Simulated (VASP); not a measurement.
**GaN: stress against strain**

GaN (wurtzite, P6_3mc, 11.359 Å³/atom and stress up to 0.25 GPa in the relaxed cell, c along z) under a strain ε along a direction in the basal plane (axis x), the other axes held. PBEsol in VASP (plane waves, PAW), 600 eV, 12×12×6 Γ-centred mesh, Gaussian smearing 0.05 eV; ions are relaxed, or left where forces stay under 0.02 eV/Å, within the symmetry of each cell. Stress is positive for a compressed cell.

Here s stands for strain and y for stress xx.

| strain (%) | stress xx (GPa) |
|---|---|
| -3.00 | ? |
| -1.50 | 5.10 |
| -1.00 | 3.27 |
| -0.50 | 1.48 |
| 0.00 | -0.25 |
| 0.50 | -1.98 |
| 1.00 | -3.65 |
| 1.50 | -5.28 |

Taking a straight line for y over the 7 complete rows: Means: s 0, y -0.187. About the means, the sum of products is -24.220 and the sum of squares of s is 7.0000; the slope is their ratio. Least squares gives y = -0.187 - 3.4600·s. Residuals (row less fit): 0.097, -0.003, -0.063, -0.063, -0.063, -0.003, 0.097; standard error 0.078 (degrees of freedom: 5). The slope gives the elastic constant C11 = 346 ± 3 GPa (± standard error of the fit, which holds the terms cut off).

What does the fit predict for y at s = -3.00, and how far is the calculated value from it?

y = -0.187 - 3.4600 × (-3.0) = 10.193 GPa. The calculation gives 10.81 GPa, 0.617 GPa above the prediction (3.8 % of the range of y in the table). The row lies outside the fitted rows, so this is an extrapolation. From the scatter of the fitted rows alone, a prediction at this place has a standard error of 0.122 GPa, so the miss is 5.1 times that.

A polynomial of degree 2 through the 12 other runs of the series gives 10.81 there, so most of the miss is curvature that the fit leaves out. Rows are the converged runs of the series near zero and its far end, less any whose ions stayed unrelaxed beside relaxed ones; series whose fitted rows scatter by over a few per cent of the range, as at a crossing or softening among them, aren't shown in this form. Most that stay on the fit to the last digits aren't either.
